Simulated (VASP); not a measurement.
## WS2: energy against strain

WS2 (2H layered, P6_3/mmc, 17.956 Å³/atom and stress up to 0.02 GPa in the relaxed cell, c along z) under a strain ε along c (axis z), the other axes held. PBEsol in VASP (plane waves, PAW), 480 eV, 12×12×4 Γ-centred mesh, Gaussian smearing 0.05 eV; ions are relaxed, or left where forces stay under 0.02 eV/Å, within the symmetry of each cell.

Here s stands for strain and y for E less E0.

| strain (%) | E less E0 (meV/atom) |
|---|---|
| -1.50 | 0.79 |
| -1.00 | 0.44 |
| -0.50 | 0.17 |
| 0.00 | 0.00 |
| 0.50 | -0.11 |
| 1.00 | -0.15 |
| 1.50 | -0.14 |
| 3.00 | ? |

Q: Fit y against s with a parabola, and predict the withheld value at s = 3.00.

A: Least squares gives y = -0.003 - 0.3036·s + 0.1462·s². Residuals (row less fit): 0.009, -0.007, -0.015, 0.003, 0.008, 0.010, -0.011; standard error 0.013 (degrees of freedom: 4). Twice the quadratic coefficient over the volume, 2 × 0.1462 meV × 10⁴ × 0.1602 / 17.956 Å³, is the elastic constant C33 = 26.1 ± 1.0 GPa (± standard error of the fit, which holds the terms cut off). At the withheld row, y = -0.003 - 0.3036 × 3.0 + 0.1462 × 3.0² = 0.402 meV/atom. The calculation gives 0.16 meV/atom, 0.242 meV/atom below the prediction (25.7 % of the range of y in the table). The row lies outside the fitted rows, so this is an extrapolation. From the scatter of the fitted rows alone, a prediction at this place has a standard error of 0.049 meV/atom, so the miss is 4.9 times that.

A polynomial of degree 3 through the 12 other runs of the series gives 0.13 there, so most of the miss is curvature that the fit leaves out. The linear term, which puts the lowest energy near +1 % although the stress in the relaxed cell is almost zero, points to Pulay stress: the stress computed with a finite plane-wave basis leaves out the change of the basis with the cell, so a cell relaxed to zero stress tends to come out slightly too small. Energies at a fixed cutoff place the minimum more reliably. Spin-orbit coupling is left out, which can shift these values for the heavy elements here. For WS2: without a dispersion term in the relaxation, distances and binding between the weakly bound layers, chains or molecules are unreliable, and so is what depends on them. Rows are the converged runs of the series near zero and its far end, less any whose ions stayed unrelaxed beside relaxed ones; series whose fitted rows scatter by over a few per cent of the range, as at a crossing or softening among them, aren't shown in this form. Most that stay on the fit to the last digits aren't either.
